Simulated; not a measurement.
# MgSe: biaxial strain +2.50 %, plane normal [111], relaxed out of plane

The reference is MgSe in the rock salt structure (space group Fm-3m, No. 225; a = 5.508 Å). Axes: x, y, z lie along the cube axes.

Perturbation: biaxial strain +2.50 %, plane normal [111], relaxed out of plane (Cartesian); in-plane vectors clamped, the third vector and the atoms free.

Computed with PBE (plane waves to 420 eV, PAW, no spin-orbit coupling). k-mesh 10×10×10 (Γ-centred); smearing 0.05 eV (Fermi–Dirac).

- Volume per atom = 21.65 Å³ (base 20.89 Å³)
- Shortest interatomic distance = 2.788 Å (base 2.754 Å)
- Energy relative to the base (free energy F) = +10 meV/atom
- Pressure (mean of the normal stresses, compression positive) = -1.99 GPa (base 0.01 GPa)
- Band gap = 1.48 eV (base 1.77 eV)
- Gap character = indirect, Γ → F
- Hole mass = 0.12 mₑ out of plane, 1.7 mₑ in plane (at Γ)
- Valence-band top at Γ (three highest levels, from the VBM) = 0.00, -0.33, -0.33 eV (base 0.00, 0.00, 0.00 eV)
- Out-of-plane strain = -1.37 %
- Ratio −ε⊥/ε∥ = 0.55

Final structure (turned so that z lies along the plane normal):

```
MgSe
1.0
    3.99214     0.00000     0.00000
    1.99607     3.45730     0.00000
    1.99607    -1.15243     3.13656
Mg Se
1 1
Cartesian
  0.00000   0.00000   0.00000
  1.99607   1.15243   1.56828
```

Effective masses come from finite differences of ±0.01 Å⁻¹. Stability against distortions was not tested. Labels are those of the standard path for the cell's own space group.

The program is a code for electronic structure.
